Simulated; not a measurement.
A structure of (In,Ga)2O3 alloy cell Ga3In5O12 (bixbyite start) off equilibrium:

```xyz
40
Lattice="-4.9703 4.9714 4.9691 4.9847 -4.9786 4.9908 4.9823 4.9907 -4.9764" Properties=species:S:1:pos:R:3 pbc="T T T"
In    -2.4652     2.5209     2.5288
Ga     2.4411     2.4666     2.4598
In     2.6044    -2.5484     2.4003
In     2.4257     2.4779    -2.4630
Ga    -0.0010     2.4729     4.7038
In     0.3266     4.8930     2.4448
In     4.6960     5.0282    -2.5098
In     2.4525     0.3068     4.9447
Ga    -2.5124     4.7442     4.9516
In     0.0311     7.4701     0.2487
Ga     0.2568    -0.0380     7.4333
Ga     2.5546     4.6202     0.0420
In     4.6724    -0.0230     2.5251
In     7.5142     0.3159    -0.0674
In     4.9320     2.4542     0.3572
Ga     5.0856    -2.5175     4.7129
O      3.5364     6.2046    -0.9539
O      1.1897     3.3040     1.1623
O     -1.0286     1.6218     1.1034
O      6.0916     1.5473    -1.2454
O      3.8433     3.5297    -1.1136
O      1.1924     1.2034     3.4054
O     -1.2536     3.9888     3.5787
O      3.4758     3.7985     6.0986
O      0.9346     1.4822     6.1694
O      3.7080     3.9354     1.6096
O      6.0133     3.6190     3.7405
O     -0.9911     3.4544     6.0671
O      3.8094     1.6259     3.6915
O      6.2075     1.0766     1.5463
O      3.9708     6.0483     3.4138
O      6.2121    -1.0394     3.6381
O      1.4777     3.6642     3.9209
O      1.4339    -1.1346     6.1278
O      1.3086    -1.0359     1.4258
O     -1.1884     6.0623     1.4876
O      3.3181     1.1514     1.1158
O      3.5697    -1.2972     3.9971
O      1.4977     1.1881    -0.9864
O      1.5944     6.0424     0.9737
```

These are PBE (plane waves to 420 eV, PAW) values and carry that method's errors. Scalar-relativistic, without spin–orbit coupling. Its k-point mesh 3×3×3, Fermi–Dirac width 0.01 eV.

What forces act on the atoms (eV/Å, in the order given), and what is the pressure?


```tsv
atom	Fx	Fy	Fz
In1	-0.067	0.134	0.055
Ga2	0.039	-0.038	0.061
In3	0.052	0.049	-0.027
In4	0.003	0.022	0.065
Ga5	-0.018	-0.012	-0.014
In6	0.082	-0.003	0.100
In7	-0.043	0.016	0.063
In8	-0.035	0.091	0.036
Ga9	-0.059	-0.080	0.023
In10	-0.006	0.108	0.015
Ga11	0.101	-0.065	-0.048
Ga12	0.035	0.001	-0.103
In13	-0.059	-0.041	-0.032
In14	-0.007	0.032	0.086
In15	-0.014	0.137	0.028
Ga16	-0.011	0.008	-0.025
O17	-0.102	0.002	-0.052
O18	-0.072	0.043	0.010
O19	0.046	0.005	-0.028
O20	0.001	-0.008	0.019
O21	0.080	-0.110	0.124
O22	-0.022	-0.135	-0.015
O23	0.035	-0.061	-0.081
O24	-0.031	0.097	-0.040
O25	0.085	0.103	0.028
O26	0.010	-0.081	0.074
O27	-0.016	-0.109	0.101
O28	0.030	-0.072	-0.017
O29	0.012	-0.011	0.084
O30	-0.100	0.004	0.016
O31	-0.031	-0.068	-0.037
O32	-0.072	-0.046	-0.086
O33	0.102	0.092	-0.085
O34	0.022	0.049	-0.089
O35	0.005	-0.103	0.025
O36	0.060	-0.031	0.006
O37	0.044	-0.007	-0.096
O38	-0.086	0.136	-0.067
O39	0.050	0.015	-0.069
O40	-0.041	-0.064	-0.006
```

Pressure: -0.18 GPa.
